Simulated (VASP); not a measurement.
## ZnS: transverse stress against strain

ZnS (zinc blende, F-43m, 19.492 Å³/atom and stress up to 0.27 GPa in the relaxed cell, cube axes along x, y and z) under a strain ε along a cube axis (axis z), the other axes held. r2SCAN in VASP (plane waves, PAW), 480 eV, 10×10×10 Γ-centred mesh, Gaussian smearing 0.05 eV; ions are relaxed, or left where forces stay under 0.02 eV/Å, within the symmetry of each cell. Stress is positive for a compressed cell.

Here s stands for strain and y for stress xx.

```
strain (%)  stress xx (GPa)
----------  ---------------
-3.00                     ?
-1.50                  1.31
-1.00                  0.95
-0.50                  0.60
0.00                   0.27
0.50                  -0.06
1.00                  -0.37
1.50                  -0.66
```

The 7 complete rows are fitted with a straight line, y against s. Means: s 0, y 0.291. About the means, the sum of products is -4.6050 and the sum of squares of s is 7.0000; the slope is their ratio. Least squares gives y = 0.291 - 0.6579·s. Residuals (row less fit): 0.032, 0.001, -0.020, -0.021, -0.022, -0.003, 0.036; standard error 0.027 (degrees of freedom: 5). The slope gives the elastic constant C12 = 66 ± 1 GPa (± standard error of the fit, which holds the terms cut off).

### Question
Predict the withheld y at s = -3.00 from the fit, and compare with the calculation.

### Answer
y = 0.291 - 0.6579 × (-3.0) = 2.265 GPa. The calculation gives 2.50 GPa, 0.235 GPa above the prediction (7.4 % of the range of y in the table). The row lies outside the fitted rows, so this is an extrapolation. From the scatter of the fitted rows alone, a prediction at this place has a standard error of 0.042 GPa, so the miss is 5.6 times that.

A polynomial of degree 2 through the 12 other runs of the series gives 2.48 there, so most of the miss is curvature that the fit leaves out. Rows are the converged runs of the series near zero and its far end, less any whose ions stayed unrelaxed beside relaxed ones; series whose fitted rows scatter by over a few per cent of the range, as at a crossing or softening among them, aren't shown in this form. Most that stay on the fit to the last digits aren't either.
